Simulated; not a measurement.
# Nb3Al: Al → Cd

The reference is Nb$_{3}$Al in the A15 (Cr3Si type) structure (space group Pm-3n, No. 223; a = 5.143 Å; a cell from a computed database, its experimental status unchecked).

It is then changed as follows: Cd takes the place of Al on all its sites; the structure is relaxed again.

Level of theory: PBEsol (PAW; 420 eV plane waves; scalar-relativistic without spin-orbit coupling). Settings: 9×9×9 k-points, 0.05 eV Fermi–Dirac smearing.

| quantity | base | changed | shift |
|---|---|---|---|
| volume per atom | 17.01 Å³ | 17.91 Å³ | +0.90 Å³ |
| space group | Pm-3n (No. 223) | Pm-3n (No. 223) | – |
| band gap | zero | zero | – |

Final structure:

```xyz
8
Lattice="5.2331 0.0000 0.0000 0.0000 5.2331 0.0000 0.0000 0.0000 5.2331" Properties=species:S:1:pos:R:3 pbc="T T T"
Cd     0.0000     0.0000     0.0000
Cd     2.6165     2.6165     2.6165
Nb     1.3083     0.0000     2.6165
Nb     3.9248     0.0000     2.6165
Nb     2.6165     3.9248     0.0000
Nb     2.6165     1.3083     0.0000
Nb     0.0000     2.6165     3.9248
Nb     0.0000     2.6165     1.3083
```

Whether these cells are dynamically stable was not tested. As relaxed here, Nb3Cd is a hypothetical phase, not in the database extracts checked. All final runs are without spin polarisation.
